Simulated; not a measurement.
Consider a (001) superlattice of 6 double layers of BP and 6 of AlN (both in the zinc blende type), in-plane lattice that of BP; the last plane of AlN is replaced by that of BP, so both interfaces are alike; the cell holds B6P7Al6N5 (AlN held in this type, which need not be the stable form).

Calculation: PBE (plane waves to 420 eV, PAW). No spin–orbit coupling; PBE gaps are too small against experiment. Its k-point mesh 7×7×1, Fermi–Dirac width 0.01 eV.

Q: Predict its period and gap.

A: 
```
Quantity                                                                                             Result
----------------------------------------------------------------------  -----------------------------------
period                                                                                              27.49 Å
in-plane lattice vector                                                                             3.216 Å
strain of bulk AlN held on this lattice, in plane and along the normal                +3.30 %, then -3.79 %
PBE gap of the superlattice over the mesh and listed points off it      closed, bands overlapping by 0.1 eV
```
